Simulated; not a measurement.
Consider the following.

```yaml
crystal:
  lattice:
    - [3.03763, 0.00000, 0.00000]
    - [1.51882, 2.63067, 0.00000]
    - [0.00000, 0.00000, 2.79701]
  atoms:
    - { symbol: W, position: [0.00000, 0.00000, 0.00000] }
    - { symbol: C, position: [0.66667, 0.66667, 0.50000] }
```

No spin polarisation.

The values are results of plane-wave PAW DFT at the r2SCAN level (unnamed code 500 eV), no spin-orbit coupling, not measurements. k-mesh 23×23×20 (Γ-centred); smearing 0.1 eV (Fermi–Dirac).

Task: Predict the mean in-plane stress (compression positive).

Result: -32.5 GPa.

Task: What band gap does the calculation give?

Result: Zero.

Task: What space group does the calculation give?

Result: P-6m2 (No. 187).

The cells carry an imposed strain or load. No phonon test of stability was made. The final runs are not spin-polarised. The cell was made from WC (space group P-6m2, No. 187) by this change: biaxial strain +4.29 %, plane normal [001], relaxed out of plane.
